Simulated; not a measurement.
Start of a relaxation of (C)5/(BN)9 zinc blende (110) superlattice on BN:

```xyz
28
Lattice="2.5630 0.0000 0.0000 0.0000 3.6247 0.0000 0.0000 0.0000 17.7612" Properties=species:S:1:pos:R:3 pbc="T T T"
C      0.0000     0.0000     0.0000
C      1.2815     0.9062     0.0000
C      1.2815     1.8123     1.2455
C      0.0000     2.7185     1.2455
C      0.0000     0.0000     2.4910
C      1.2815     0.9062     2.4910
C      1.2815     1.8123     3.7365
C      0.0000     2.7185     3.7365
C      0.0000     0.0000     4.9820
C      1.2815     0.9062     4.9820
B      1.2815     1.8123     6.2456
N      0.0000     2.7185     6.2456
B      0.0000     0.0000     7.5271
N      1.2815     0.9062     7.5271
B      1.2815     1.8123     8.8086
N      0.0000     2.7185     8.8086
B      0.0000     0.0000    10.0901
N      1.2815     0.9062    10.0901
B      1.2815     1.8123    11.3716
N      0.0000     2.7185    11.3716
B      0.0000     0.0000    12.6532
N      1.2815     0.9062    12.6532
B      1.2815     1.8123    13.9347
N      0.0000     2.7185    13.9347
B      0.0000     0.0000    15.2162
N      1.2815     0.9062    15.2162
B      1.2815     1.8123    16.4977
N      0.0000     2.7185    16.4977
```

Calculation: PBE (plane waves to 420 eV, PAW). No spin–orbit coupling. Its k-point mesh 9×7×2, Fermi–Dirac width 0.01 eV.

Held fixed: cell quantities a, b, angles; free forces relaxed under 0.02 eV/Å.

### Question
What does it relax into, and how much energy is released?

### Answer
The energy falls by 0.190 eV, and the end has space group Pmm2, which the start had and the run cannot lower.

```xyz
28
Lattice="2.5630 0.0000 0.0000 0.0000 3.6247 0.0000 0.0000 0.0000 17.8672" Properties=species:S:1:pos:R:3 pbc="T T T"
C      0.0000    -0.0407    -0.0066
C      1.2815     0.8491    -0.0077
C      1.2815     1.7476     1.2481
C      0.0000     2.6502     1.2400
C      0.0000    -0.0584     2.5059
C      1.2815     0.8469     2.5059
C      1.2815     1.7476     3.7636
C      0.0000     2.6502     3.7717
C      0.0000    -0.0407     5.0184
C      1.2815     0.8491     5.0195
B      1.2815     1.8172     6.3090
N      0.0000     2.7481     6.3023
B      0.0000     0.0399     7.5921
N      1.2815     0.9433     7.6061
B      1.2815     1.8474     8.8787
N      0.0000     2.7533     8.8721
B      0.0000     0.0366    10.1571
N      1.2815     0.9425    10.1596
B      1.2815     1.8479    11.4395
N      0.0000     2.7542    11.4395
B      0.0000     0.0366    12.7219
N      1.2815     0.9425    12.7194
B      1.2815     1.8474    14.0003
N      0.0000     2.7533    14.0069
B      0.0000     0.0399    15.2869
N      1.2815     0.9433    15.2729
B      1.2815     1.8172    16.5700
N      0.0000     2.7481    16.5767
```
